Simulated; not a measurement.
Consider S-vacancy pair (S on one host N site, one N site vacant) in zinc-blende BN, neutral cell. The step: one N atom jumps into the vacancy from a nearby N site (S-vacancy distance between ideal sites 2.56 → 4.44 Å) (strongly reconstructed ends); the atom moves 2.67 Å along (-0.53, 0.03, 0.51) of the unit cell; the moving atom starts with neighbours B at 1.54, 2 B at 1.56, B at 1.57 Å and ends with 2 B at 1.48, B at 1.50 Å. DFT values are from the program (plane-wave PAW, 420 eV unless said) in a cell of 64 host sites, spin-restricted, static, with no finite-size correction. The charge state is imposed; whether it is stable for some Fermi level was not computed. Forms of the defect that were not tried may lie lower. For the PBE band: the program found a first-order saddle point.

| Level | Forward barrier (eV) | Cost of the band or of the saddle's single point |
|---|---|---|
| PBE, a 2×2×2 k-point mesh shifted by half a step, band relaxed | 5.37 | around 40 core-minutes (rough) |
| PBE, a 3×3×3 k-point mesh shifted by half a step, same geometries | 5.36 | around 60 core-seconds (rough) |
| r2SCAN at 500 eV, a 2×2×2 k-point mesh shifted by half a step, same geometries | ___ | about 40 core-seconds (a rough figure) |

**Question.** Fill in the missing entries.

**Answer.** 
- r2SCAN at 500 eV, a 2×2×2 k-point mesh shifted by half a step, same geometries, Forward barrier (eV): 5.53

The program is an electronic-structure code.
